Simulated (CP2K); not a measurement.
Input and output of a self-consistent single point for Li (P6_3/mmc, 4 atoms in the cell) (CP2K).

Method: CP2K with PBE, GPW, DZVP-MOLOPT-SR-GTH basis, GTH-PBE potentials (GTH_POTENTIALS).

The change in words: lattice scaled by 0.98. Reference geometry:
```xyz
4
Lattice="3.0860 0.0000 0.0000 -1.5430 2.6725 0.0000 0.0000 0.0000 10.3899" Properties=species:S:1:pos:R:3 pbc="T T T"
Li     0.0000     0.0000     0.0000
Li     0.0000     0.0000     5.1949
Li     0.0000     1.7817     2.5975
Li     1.5430     0.8908     7.7924
```

Reference input (self-consistent single point, DFT PBE, GPW, DZVP-MOLOPT-SR-GTH basis, GTH-PBE potentials (GTH_POTENTIALS)): CUTOFF = 400 Ry; REL_CUTOFF = 50 Ry; SMEAR/METHOD = FERMI_DIRAC; ELECTRONIC_TEMPERATURE = 1160.45 K; KPOINTS/SCHEME = MONKHORST-PACK 16 16 5; GAMMA_CENTERED = T; XC_FUNCTIONAL = PBE; Li/BASIS_SET = DZVP-MOLOPT-SR-GTH-q3; Li/POTENTIAL = GTH-PBE-q3; METHOD = GPW; EPS_DEFAULT = 1e-11; NGRIDS = 4. This run's input differs from it in these lines:

```diff
@@ -64,5 +64,5 @@
     &CELL
-      A 3.08597500 0.00000000 0.00000000
-      B -1.54298700 2.67253300 0.00000000
-      C 0.00000000 0.00000000 10.38988600
+      A 3.02425500 0.00000000 0.00000000
+      B -1.51212700 2.61908200 0.00000000
+      C 0.00000000 0.00000000 10.18208800
       PERIODIC XYZ
```

The program printed (abridged):

```
 SCF WAVEFUNCTION OPTIMIZATION

  Step     Update method      Time    Convergence         Total energy    Change
     1 NoMix/Diag. 0.20E+00      -     0.34100144       -30.0788734029 -3.01E+01
     2 Broy./Diag. 0.20E+00      -     0.00043737       -29.8961277865  1.83E-01
     3 Broy./Diag. 0.20E+00      -     0.00190909       -29.8871438893  8.98E-03
     4 Broy./Diag. 0.20E+00      -     0.00056790       -29.8860974095  1.05E-03
     5 Broy./Diag. 0.20E+00      -     0.00176032       -29.8835358315  2.56E-03
     6 Broy./Diag. 0.20E+00      -     0.00003537       -29.8832307556  3.05E-04
     7 Broy./Diag. 0.20E+00      -     0.00008689       -29.8830722070  1.59E-04
     8 Broy./Diag. 0.20E+00      -     0.00000061       -29.8830594960  1.27E-05
  *** SCF run converged in     8 steps ***

  Overlap energy of the core charge distribution:               0.00000000000000
  Self energy of the core charge distribution:                -25.38853125964904
  Core Hamiltonian energy:                                      1.25609299015216
  Hartree energy:                                               1.57106925650223
  Exchange-correlation energy:                                 -7.31953784228615
  Electronic entropic energy:                                  -0.00215264078169
  Fermi energy:                                                 0.01358384277058

  Total energy:                                               -29.88305949603513
  Total energy (extrapolated to T->0):                        -29.88198317564428

                     Mulliken Population Analysis

   [... lines left out ...]

 STRESS| Analytical stress tensor [bar]
 STRESS|                        x                   y                   z
 STRESS|      x        9.11331653608E+03  -1.28415676124E+00   2.64402780902E-04
 STRESS|      y       -1.28415676124E+00   9.11182974438E+03  -1.52640509378E-04
 STRESS|      z        2.64402780902E-04  -1.52640509378E-04   8.29943208939E+02
 STRESS| 1/3 Trace                                             6.35169649647E+03
```

The run converged in 8 iterations. Against the reference run the free energy rises by 1.4 meV/atom, the pressure goes from -0.25 to 0.64 GPa and the largest force hardly changes (0.004 to 0.003 eV/Å).

The starting cell comes from a database of computed structures (which also holds hypothetical and non-ambient phases and stackings), without a prior relaxation at this level. Its lattice was rescaled by a random factor within 2.5 % of one. For this run, on top of that: lattice scaled by 0.98. Values carry the incompleteness of an atom-centred basis.

Cost on one core of a shared machine: roughly 40 s.
